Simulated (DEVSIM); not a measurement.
System: Ti/ZrO2/p-Si capacitor, at 250 K.

```tsv
layer (left to right)	material	thickness (nm)	Na (cm⁻³)
1	ZrO2	3.70	-
2	Si	14000	1.6e15
```

Metal gate on the left, work function 4.33 eV. Fixed charge at the semiconductor interface -6.9e10 cm⁻² (in units of +e); no interface traps.

Constants are typed, rounded textbook-type inputs, not results; the design itself was drawn at random and stands for no fabricated device. Values at 300 K; Nc and Nv go as T^1.5, mobilities as T to minus their exponent, the gap by Varshni's rule with the affinity fixed.

| parameter | ZrO2 | Si |
|---|---|---|
| gap (eV) | 5.7 | 1.124 |
| affinity (eV) | 2.6 | 4.05 |
| permittivity | 25 | 11.7 |
| Nc (cm⁻³) | - | 2.86e19 |
| Nv (cm⁻³) | - | 3.1e19 |
| Varshni α (eV/K) | - | 0.000473 |
| Varshni β (K) | - | 636 |

Model (solved in DEVSIM): 1D Poisson equation in equilibrium, Boltzmann statistics, complete ionisation; no quantum confinement or tunnelling. Metal contacts follow the ideal Schottky-Mott rule: no Fermi-level pinning, no interface dipoles.

The temperature was swept, all else fixed.

```csv
temperature (K),flat-band voltage (V),threshold voltage (band bending 2φF) (V),minimum of the low-frequency capacitance (μF/cm²)
250,-0.65,0.08,0.0149
300,-0.59,0.03,0.0171
350,-0.52,-0.02,0.0195
400,-0.46,-0.07,0.0247
450,-0.39,-0.12,0.0323
500,-0.33,-0.17,0.0518
```

From the first row to the last the flat-band voltage goes from -0.65 to -0.33. From the first row to the last the threshold voltage (band bending 2φF) goes from 0.08 to -0.17.
